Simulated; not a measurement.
A periodic model of amorphous Si₂₄O₄₉Ag₂:

```xyz
75
Lattice="10.4311 -0.4115 0.2481 -0.4115 10.9561 0.2349 0.2481 0.2349 9.9645" Properties=species:S:1:pos:R:3 pbc="T T T"
Si     9.3523     1.6292     4.1360
Si     5.3126     8.1682     2.7098
Si     7.9379     6.4881     2.0931
Si     5.1472     7.8488     8.4053
Si     1.5015    10.2493     1.5687
Si     4.8845     2.2825     0.1959
Si     1.1085     1.8579     6.0967
Si     2.5428     4.5534     6.9514
Si     2.9258     6.5078     1.7216
Si     1.7720     5.1260     4.0433
Si     7.9398     3.9358     7.2507
Si     0.2197     1.9926     1.0965
Si     6.6787     5.3020     9.6313
Si     4.6892     0.0573     1.9949
Si     2.5714     3.6421     1.6889
Si     4.9404     8.8631     5.5186
Si     5.0436     2.6798     7.1199
Si     8.9685     4.5419     4.4690
Si     9.4636     1.3701     8.4766
Si     3.8349     0.5079     5.0929
Si     7.6606     9.6843     8.6960
Si    10.1938     8.2087    10.1352
Si     2.1373     7.1017     8.9298
Si     7.7948     9.7811     5.5107
O      1.5950     3.2193     6.8909
O      3.3416     5.0049     1.2392
O      1.8046     6.8830     0.5954
O      8.2594     0.3070     8.8620
O      2.3582     5.3460     5.5422
O      2.4303     3.7797     3.3370
O      1.2306     0.7778     1.3801
O      5.9541     3.9126    10.0459
O      2.2198     6.4331     3.1791
O      8.5102     8.4354     4.9691
O      5.5905     1.1785     1.1739
O      5.6444     6.4294     9.0432
O      4.2621     7.4243     1.6944
O      2.3014     0.8746     5.5681
O      7.2288     5.5561     0.9762
O      3.4674     2.5026     0.9830
O      5.2593     7.8785     6.7791
O     10.1645     1.7831     9.8703
O      4.1613     0.6270     3.4755
O      2.1848     5.6528     8.1396
O      7.9914     9.6362     7.1233
O      3.5073     7.9706     8.6292
O      9.5511     1.4961     2.5339
O      6.8416     7.6368     2.4835
O      3.6949     9.9013     5.7852
O      6.1585     9.0451     8.9892
O      4.7468     1.5786     5.9537
O      0.1502     5.0911     4.0713
O      7.7824     5.0043     8.4678
O      5.3071     9.7645     2.4297
O      6.2020     9.8337     5.2175
O      4.9379     1.9892     8.6122
O      9.3281     7.1002     1.4296
O      1.6188     9.3989     2.9107
O      0.5821     9.5083     0.3881
O      8.8502     8.7994     9.4043
O      8.5777     4.8555     6.0402
O      4.7661     7.8800     4.2273
O      6.5221     3.2819     6.8155
O      0.6065     7.7778     8.6455
O      8.9000     2.7061     7.7264
O      8.4580     2.9989     4.2684
O      4.0599     3.9972     7.1161
O      8.2895     5.5740     3.4057
O     10.5667     0.6979     7.4439
O      1.0439     3.4170     1.1455
O      0.2883     2.2772     4.7536
O      3.0834    10.5601     1.1914
O      8.6860     0.2842     4.7277
Ag    -0.0944     9.0509     3.8718
Ag     9.8371     7.6243     6.7480
```

Method: PBE, scalar-relativistic without spin-orbit coupling (plane waves to 420 eV, PAW).

It comes from a melt-quench run on a machine-learned potential (CHGNet), relaxed afterwards by DFT. O atoms were pushed apart under 1.9 Å during the dynamics, to hinder bonds among them. The hot cell started wider than the set density and was brought back towards it in steps. It is the lowest in DFT energy of 2 quenches. It is a model cell: composition and starting density were chosen by hand, and all elements were melted together. No dispersion term was used. Its density started from a set value of 2.45 and ended at 2.45 g/cm³. Cooling (nominally 400 K/ps over its main leg) ran many orders faster than in experiment, which tends to leave more defects and strain. One small periodic cell is one sample of the glass; other quenches scatter about these values. The volume was held where the preparation left it and the shape relaxed, at a PBE pressure of -1.1 GPa (tension). Stress components on the final sampling reach 1.1 GPa.

Cut-offs for bonds: Si-Si 2.60 Å, Si-O 1.90 Å, Si-Ag 2.82 Å, O-O 1.58 Å, O-Ag 2.53 Å, Ag-Ag 3.19 Å. Two cations that share two anions don't count as bonded, nor two that share one unless they lie closer than Si-Si 2.38 Å, Si-Ag 2.74 Å, Ag-Ag 3.10 Å.

Give the coordination numbers, mean bond lengths and angles.


```
Item                                                                                      Result
---------------------------------  -------------------------------------------------------------
Mean coordination of Si by anions                                               4.00 (24 with 4)
Mean coordination of O                                                2.04 (47 with 2, 2 with 3)
Mean coordination of Ag by anions  2.00 (2 with 2); 2 close contacts or bonds to cations besides
Mean Si-O bond                                              1.637 Å (spread 0.018 Å, 96 counted)
Mean O-Ag bond                                               2.214 Å (spread 0.208 Å, 4 counted)
Mean Ag-Ag close contact                                     2.861 Å (spread 0.000 Å, 1 counted)
Bond angle at Si                                                        mean 109.5°, spread 4.8°
Bond angle at O                                                        mean 140.8°, spread 18.6°
Bond angle at Ag                                                       mean 117.7°, spread 50.5° (O-Ag-Ag angles counted along with O-Ag-O)
```

Which atoms depart from the most common coordination of their element?

O34 has 3 (Si24 1.62 Å, Ag74 2.02 Å, Ag75 2.36 Å); O64 has 3 (Si23 1.70 Å, Si22 1.72 Å, Ag75 2.47 Å).
